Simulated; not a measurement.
Start from CdI2 in the CdI2 type structure (space group P-3m1, No. 164; a = 4.152 Å, c = 6.551 Å; layered, stacked along the Cartesian z axis). Axes: x lies along a and z along c of the hexagonal cell.

Modification: the cell is compressed by 0.51 % along y with no lateral relaxation; the atoms relax in the strained cell.

Levels (PAW): PBEsol-D3(BJ) (420 eV, spin-orbit coupling left out); PBEsol+SOC (420 eV, spin-orbit coupling included).

The geometry is relaxed with PBEsol-D3(BJ).

| Property | Value |
|---|---|
| PBEsol-D3(BJ) lowest conduction level above the VBM at special points | M₂ 2.24 eV; L₂ 2.25 eV; C₂ 2.33 eV; C 2.33 eV |
| PBEsol-D3(BJ) smallest direct gap | 2.59 eV |

With PBEsol+SOC at the same geometry, the lowest conduction level above the VBM at special points changes from M₂ 2.24 eV; L₂ 2.25 eV; C₂ 2.33 eV; C 2.33 eV to M₂ 1.91 eV; L₂ 1.93 eV; C₂ 2.00 eV; C 2.00 eV; the hole mass amounts to 2.1 mₑ along k, 0.31 mₑ across (at A); the smallest direct gap shrinks by 0.29 eV, from 2.59 eV to 2.30 eV.

Single points use the geometry relaxed with PBEsol-D3(BJ). Differences between runs with and without spin-orbit coupling are approximate. Spin-orbit coupling, missing from the scalar runs, can matter with I. Effective masses come from finite differences of ±0.01 Å⁻¹. Along k means along the line from Γ to the band edge. Whether these cells are dynamically stable was not tested. k-point labels follow each cell's own Brillouin zone.
